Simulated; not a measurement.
Cs2AgBiBr6: strain along the normal

Cs2AgBiBr6 (Fm-3m, 37.815 Å³/atom and stress up to 0.01 GPa in the relaxed cell) under an equal strain ε in the (001) plane with the normal axis free, as in a coherent film. PBE in a plane-wave DFT program (PAW, default set), 420 eV, 5×5×5 Γ-centred mesh, Fermi-Dirac smearing 0.05 eV; ions are relaxed, or left where forces stay under 0.02 eV/Å, within the symmetry of each cell. Against the start cell, which lies near the measured one, the relaxed cell differs by 6.7 % in volume; the values below rest on it.

Here s stands for strain and y for normal strain.

```csv
strain (%),normal strain (%)
-1.50,1.48
-0.75,0.71
0.00,0.00
0.75,-0.73
1.50,-1.37
3.00,?
```

Using a straight line, estimate the missing y at s = 3.00 from the other rows, showing the fit.

Means: s 0, y 0.018. About the means, the sum of products is -5.3550 and the sum of squares of s is 5.6250; the slope is their ratio. Least squares gives y = 0.018 - 0.9520·s. Residuals (row less fit): 0.034, -0.022, -0.018, -0.034, 0.040; standard error 0.040 (degrees of freedom: 3). The slope, -0.95 ± 0.02, is the elastic response of the normal axis, −2C12/C11 for this plane. At the withheld row, y = 0.018 - 0.9520 × 3.00 = -2.838%. The calculation gives -2.48%, 0.358% above the prediction (9.0 % of the range of y in the table). The row lies outside the fitted rows, so this is an extrapolation. From the scatter of the fitted rows alone, a prediction at this place has a standard error of 0.066%, so the miss is 5.4 times that.

A polynomial of degree 2 through the 8 other runs of the series gives -2.52 there, so most of the miss is curvature that the fit leaves out. The primitive cell can neither tilt nor turn polar against its symmetry, as such crystals can under strain. The start is a measured cell from the literature; how it stands against other phases or cation orders wasn't checked. Spin-orbit coupling is left out, which can shift these values for the heavy elements here. Rows are the converged runs of the series near zero and its far end; series whose fitted rows scatter by over a few per cent of the range, as at a crossing or softening among them, aren't shown in this form, nor equations of state whose B0' disagrees with the runs' pressures. Most that stay on the fit to the last digits aren't either.
